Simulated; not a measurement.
Consider the formation energy of Ta_Fe in Fe (bcc, Im-3m). Reaction: 53 Fe (bcc) + Ta (bcc) → cell A.

Cell A: a supercell of 54 sites of Fe (bcc, Im-3m) with Ta on a Fe site (8 Fe at 2.52 Å); spin state with PBE: parallel moments on Fe, a small opposite moment on Ta (-0.39 μB), net moment 113.0 μB a cell, k-point mesh 4×4×4.
```
Fe53Ta
1.0
    8.49552     0.00000     0.00000
    0.00000     8.49552     0.00000
    0.00000     0.00000     8.49552
Ta Fe
1 53
Direct
  0.00000   0.00000   0.00000
  0.17116   0.17116   0.17116
  0.00000   0.00000   0.33508
  0.16703   0.16703   0.50000
  0.00000   0.00000   0.66492
  0.17116   0.17116   0.82884
  0.00000   0.33508   0.00000
  0.16703   0.50000   0.16703
  0.00000   0.33412   0.33412
  0.16650   0.50000   0.50000
  0.00000   0.33412   0.66588
  0.16703   0.50000   0.83297
  0.00000   0.66492   0.00000
  0.17116   0.82884   0.17116
  0.00000   0.66588   0.33412
  0.16703   0.83297   0.50000
  0.00000   0.66588   0.66588
  0.17116   0.82884   0.82884
  0.33508   0.00000   0.00000
  0.50000   0.16703   0.16703
  0.33412   0.00000   0.33412
  0.50000   0.16650   0.50000
  0.33412   0.00000   0.66588
  0.50000   0.16703   0.83297
  0.33412   0.33412   0.00000
  0.50000   0.50000   0.16650
  0.33481   0.33481   0.33481
  0.50000   0.50000   0.50000
  0.33481   0.33481   0.66519
  0.50000   0.50000   0.83350
  0.33412   0.66588   0.00000
  0.50000   0.83297   0.16703
  0.33481   0.66519   0.33481
  0.50000   0.83350   0.50000
  0.33481   0.66519   0.66519
  0.50000   0.83297   0.83297
  0.66492   0.00000   0.00000
  0.82884   0.17116   0.17116
  0.66588   0.00000   0.33412
  0.83297   0.16703   0.50000
  0.66588   0.00000   0.66588
  0.82884   0.17116   0.82884
  0.66588   0.33412   0.00000
  0.83297   0.50000   0.16703
  0.66519   0.33481   0.33481
  0.83350   0.50000   0.50000
  0.66519   0.33481   0.66519
  0.83297   0.50000   0.83297
  0.66588   0.66588   0.00000
  0.82884   0.82884   0.17116
  0.66519   0.66519   0.33481
  0.83297   0.83297   0.50000
  0.66519   0.66519   0.66519
  0.82884   0.82884   0.82884
```

Reference: Fe (bcc, Im-3m), 54 atoms in the cell, the relaxed perfect crystal repeated, atoms not moved again; spin state with PBE: parallel moments, net moment 116.5 μB a cell, k-point mesh 4×4×4 on the run's own vectors.

Reference: Ta (bcc, Im-3m), 1 atom in the cell, k-point mesh 26×26×26 on the run's own vectors. Conventional cell: a = 3.320 Å, b = 3.320 Å, c = 3.320 Å, α = 90.00°, β = 90.00°, γ = 90.00°.

Computed with an electronic-structure code (plane waves, PAW), the program's default PAW set, cutoff 420 eV. The structures are at rest with PBE, within the held lattices. Neutral cells; Fermi-Dirac smearing of at most 0.10 eV in the solids, energies taken to zero width. Larger cells are relaxed from a start prepared with the learned potential CHGNet, on a coarser mesh till forces fall under 0.03 eV/Å, which some starts already meet. A dispersion term (D3(BJ), or D4 for r2SCAN) was computed beside these levels and is taken off wherever the name lacks it. Space groups of crystals are read within 0.01 Å. No zero-point or thermal terms. No structure search was made; lower ones may exist. Spin-orbit coupling is left out. No search over spin orders was made beyond those shown. No correction for cell size. Mesh and cell size may move defect energies by 0.1 eV or more. Cell A has symmetry Pm-3m within 0.02 Å and got no random move, so less symmetric positions, which may lie lower, weren't tried.

Question: Give the value at the level PBE.

Answer: -0.28 eV, for 53 Fe (bcc) + Ta (bcc) → cell A.

The program is a quantum-chemistry and plane-wave code.
